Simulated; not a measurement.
Diamond (C, lowered to R-3m by the stress), the program with PBE, rigid bands: Condition of this run: uniaxial stress along [111] of 33 GPa (compression positive) (the target of the relaxation). band gap 4.09 eV, N_c = 6.20e19 cm⁻³ and N_v = 9.88e18 cm⁻³ at 300 K, conductivity masses of 0.413 mₑ (electrons) and 0.452 mₑ (holes). Take k_BT = 0.02585 eV.

**Question.** Find the intrinsic carrier density and the intrinsic Fermi level.

**Answer.** n_i = √(N_c N_v) exp(−E_g/2k_BT) = 2.47e19 × exp(−79.10) = 1.1e-15 cm⁻³. The level lies (k_BT/2) ln(N_v/N_c) = -24 meV from mid-gap (positive towards the conduction band). Each 0.1 eV added to the gap lowers n_i by a factor of 6.9.

**Question.** What built-in voltage has an abrupt junction with N_A = 1e17 and N_D = 1e18 cm⁻³, all dopants ionised?

**Answer.** V_bi = E_g/e − (k_BT/e) ln(N_c N_v/(N_A N_D)) = 4.09 − 0.02585 × 8.72 = 3.86 V. It follows the computed gap one for one.

**Question.** A film of it is 5 nm thick. Estimate the confinement energies in an infinite well.

**Answer.** ħ²π²/(2m t²) = 0.376 eV·nm²/(m/mₑ × t²) gives 36.4 meV for electrons and 33.3 meV for holes, so the gap would widen to about 4.16 eV. Finite barriers and nonparabolic bands lower this, and with several valleys or bands the heaviest mass along the normal sets the lowest level, not this average.

Rigid, parabolic bands with the computed gap; masses take one relaxation time for all states. Spin-orbit coupling is left out. Geometry: cell and atoms relaxed with PBEsol.
